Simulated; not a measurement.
Cell and atoms of liquid or glassy (it is in mid-quench) C$_{60}$H$_{16}$: The frame is taken from the quench, at a set temperature of 2537 K (mean kinetic temperature of the ramp that ends there 2823 K), run with the CHGNet potential and a short-range wall. The volume is set by the preparation, not predicted. It is a model cell: composition and starting density were chosen by hand, and all elements were melted together. Levels lie close to the Fermi energy in this frame, and no moments were tried. The stretch lasted under a few ps.

```yaml
crystal:
  lattice:
    - [8.68282, 0.00000, 0.00000]
    - [0.00000, 8.68282, 0.00000]
    - [0.00000, 0.00000, 8.68282]
  atoms:
    - { symbol: C, position: [0.64032, 0.68705, 0.60259] }
    - { symbol: C, position: [0.17875, 0.10366, 0.58484] }
    - { symbol: C, position: [0.83635, 0.35539, 0.70638] }
    - { symbol: C, position: [0.93629, 0.26858, 0.32517] }
    - { symbol: C, position: [0.29291, 0.48779, 0.47267] }
    - { symbol: C, position: [0.88693, 0.73405, 0.62482] }
    - { symbol: C, position: [0.75558, 0.71698, 0.73230] }
    - { symbol: C, position: [0.07286, 0.48160, 0.95838] }
    - { symbol: C, position: [0.51029, 0.08856, 0.71118] }
    - { symbol: C, position: [0.35962, 0.42011, 0.95535] }
    - { symbol: C, position: [0.42531, 0.16006, 0.84623] }
    - { symbol: C, position: [0.74845, 0.02912, 0.98330] }
    - { symbol: C, position: [0.27359, 0.87598, 0.45368] }
    - { symbol: C, position: [0.65121, 0.06228, 0.26867] }
    - { symbol: C, position: [0.95163, 0.36054, 0.42805] }
    - { symbol: C, position: [0.89245, 0.73289, 0.18451] }
    - { symbol: C, position: [0.48330, 0.32411, 0.90028] }
    - { symbol: C, position: [0.91340, 0.07895, 0.92056] }
    - { symbol: C, position: [0.27604, 0.03165, 0.06763] }
    - { symbol: C, position: [0.23699, 0.15837, 0.44841] }
    - { symbol: C, position: [0.84109, 0.46045, 0.07350] }
    - { symbol: C, position: [0.58666, 0.52305, 0.16195] }
    - { symbol: C, position: [0.36362, 0.04124, 0.92959] }
    - { symbol: C, position: [0.29860, 0.40027, 0.09014] }
    - { symbol: C, position: [0.28658, 0.03865, 0.34997] }
    - { symbol: C, position: [0.95361, 0.38528, 0.98942] }
    - { symbol: C, position: [0.83949, 0.63812, 0.06475] }
    - { symbol: C, position: [0.51835, 0.13676, 0.23696] }
    - { symbol: C, position: [0.48021, 0.28962, 0.26116] }
    - { symbol: C, position: [0.84410, 0.91357, 0.39013] }
    - { symbol: C, position: [0.74834, 0.98039, 0.15323] }
    - { symbol: C, position: [0.68028, 0.46393, 0.03151] }
    - { symbol: C, position: [0.03944, 0.74505, 0.24170] }
    - { symbol: C, position: [0.83473, 0.29995, 0.55214] }
    - { symbol: C, position: [0.21296, 0.94297, 0.62793] }
    - { symbol: C, position: [0.28921, 0.32025, 0.39347] }
    - { symbol: C, position: [0.63453, 0.36883, 0.93222] }
    - { symbol: C, position: [0.21181, 0.50101, 0.87372] }
    - { symbol: C, position: [0.72053, 0.27237, 0.81175] }
    - { symbol: C, position: [0.63715, 0.17731, 0.70251] }
    - { symbol: C, position: [0.36717, 0.05739, 0.19085] }
    - { symbol: C, position: [0.73539, 0.17070, 0.53585] }
    - { symbol: C, position: [0.09031, 0.79937, 0.39491] }
    - { symbol: C, position: [0.00191, 0.20672, 0.95698] }
    - { symbol: C, position: [0.14767, 0.44491, 0.73394] }
    - { symbol: C, position: [0.94815, 0.83872, 0.48763] }
    - { symbol: C, position: [0.00129, 0.65841, 0.69223] }
    - { symbol: C, position: [0.70965, 0.04798, 0.41603] }
    - { symbol: C, position: [0.97051, 0.48443, 0.72568] }
    - { symbol: C, position: [0.49788, 0.94052, 0.65619] }
    - { symbol: C, position: [0.22459, 0.47997, 0.61550] }
    - { symbol: C, position: [0.54447, 0.81523, 0.57296] }
    - { symbol: C, position: [0.56356, 0.42951, 0.30145] }
    - { symbol: C, position: [0.39728, 0.76641, 0.50695] }
    - { symbol: C, position: [0.27731, 0.93617, 0.79592] }
    - { symbol: C, position: [0.39010, 0.62514, 0.44477] }
    - { symbol: C, position: [0.54062, 0.53656, 0.42510] }
    - { symbol: C, position: [0.84183, 0.88418, 0.23702] }
    - { symbol: C, position: [0.66483, 0.60976, 0.43428] }
    - { symbol: C, position: [0.31028, 0.33016, 0.22417] }
    - { symbol: H, position: [0.98771, 0.47995, 0.43647] }
    - { symbol: H, position: [0.56400, 0.64804, 0.16101] }
    - { symbol: H, position: [0.71264, 0.81778, 0.79825] }
    - { symbol: H, position: [0.77349, 0.67954, 0.94683] }
    - { symbol: H, position: [0.00086, 0.00095, 0.88898] }
    - { symbol: H, position: [0.20196, 0.93373, 0.07982] }
    - { symbol: H, position: [0.66617, 0.95418, 0.95230] }
    - { symbol: H, position: [0.08314, 0.73373, 0.76510] }
    - { symbol: H, position: [0.22361, 0.84464, 0.84957] }
    - { symbol: H, position: [0.00188, 0.15651, 0.32068] }
    - { symbol: H, position: [0.90630, 0.23648, 0.21499] }
    - { symbol: H, position: [0.06982, 0.58245, 0.03891] }
    - { symbol: H, position: [0.11672, 0.74426, 0.15917] }
    - { symbol: H, position: [0.77964, 0.54129, 0.41044] }
    - { symbol: H, position: [0.05488, 0.16270, 0.07416] }
    - { symbol: H, position: [0.11322, 0.20744, 0.67345] }
```

Method: PBE-D3(BJ), scalar-relativistic without spin-orbit coupling (plane waves to 420 eV, PAW). Sampling: one k-point at (1/4, 1/4, 1/4); Fermi-Dirac width 0.1 eV; no spin polarisation. One k-point is coarse where levels lie close to the Fermi energy, as here: forces can move by some tenths of an eV/Å on a denser mesh.

What static pressure (without the ions' kinetic part) does the frame have on this sampling and cutoff?

2.21 GPa

Which atoms bear the largest forces, and how large is the r.m.s. force component?

C4 (12.25 eV/Å along [0.14, -0.71, -0.69]), C15 (11.18 eV/Å along [-0.19, 0.52, 0.83]), C59 (11.17 eV/Å along [0.75, 0.21, 0.63]), C37 (10.95 eV/Å along [-0.22, -0.68, -0.70]), C33 (7.91 eV/Å along [0.34, -0.01, 0.94]), C40 (7.72 eV/Å along [0.76, 0.10, -0.64]), C32 (7.09 eV/Å along [0.28, 0.15, 0.95]), C23 (7.07 eV/Å along [-0.77, 0.01, -0.64]). The r.m.s. component is 2.75 eV/Å.
